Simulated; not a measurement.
Base system: Cs3Bi (space group Fm-3m, No. 225; a = 9.511 Å; a model cell, its experimental status unchecked). Axes: x, y, z lie along the cube axes.

(Cell as relaxed with PBE.)

Levels (PAW): PBE (420 eV, spin-orbit coupling left out); r2SCAN (500 eV, no spin-orbit coupling).

Each level relaxes its own structure.

```csv
base,PBE,r2SCAN
volume per atom,53.77 Å³,51.38 Å³
lattice parameter a,17.973 bohr,17.702 bohr
band gap,0.21 eV,0.81 eV
```

Modification: a pure shear with ε_xy = ε_yx = 0.0328; the atoms relax in the strained cell.

```csv
quantity,PBE,r2SCAN
shift of the gap caused by the change,-0.02 eV,___
largest internal atomic displacement,0.033 Å,___
energy relative to the base (free energy F),+5.6 meV/atom,___
```

**Question.** Given the PBE results, estimate those of r2SCAN.

**Answer.** 
- shift of the gap caused by the change, r2SCAN: -0.03 eV
- largest internal atomic displacement, r2SCAN: 0.014 Å
- energy relative to the base (free energy F), r2SCAN: +6.8 meV/atom

PBE's largest internal atomic displacement lies 0.019 Å above r2SCAN's; PBE's energy relative to the base lies 1.3 meV/atom below r2SCAN's. Neither level is exact; r2SCAN is the comparison here, not a measurement.

With Bi present, leaving out spin-orbit coupling can change the band edges. Whether these cells are dynamically stable was not tested.
